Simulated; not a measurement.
Functionals compared on Cl on the 1x1 (0001) surface of W2C (cut with top plane 3 W), one in a 1x1 cell, started at the site 'top W', in the program (plane waves, PAW). The structure was relaxed with PBE; the other rows are single points on it, each with its references at the same level. Cutoff 420 eV.

Host crystal: W2C, a metal or without a clear band gap (PBE).

Slab: 18 atoms, 7.0 Å thick at the start under the adsorbate (thin: gaps and levels are the slab's own); k 6x6x1, smearing 0.1 eV, dipole-corrected; 8 atoms held, the rest relaxed; start symmetry kept, larger cells not searched; no spin, no spin-orbit, no U, no dispersion correction. At the end it is bonded to 3 W. In PBE it is, or lies within 0.03 eV of, the lowest of the starts that converged. These notes are the PBE run's. Adsorption energies are against ½ Cl2(g). A negative adsorption energy means that the adsorbate is more stable on the surface than in its reference.

| functional | adsorption energy (eV) | work function of the top face (eV) | change of the work function (eV) | rough cost of the single point |
|---|---|---|---|---|
| PBE | -3.03 | 4.30 | -0.65 | – |
| RPBE | -2.74 | 4.20 | -0.61 | about 80 core-seconds (a rough figure) |

The program is an electronic-structure code.
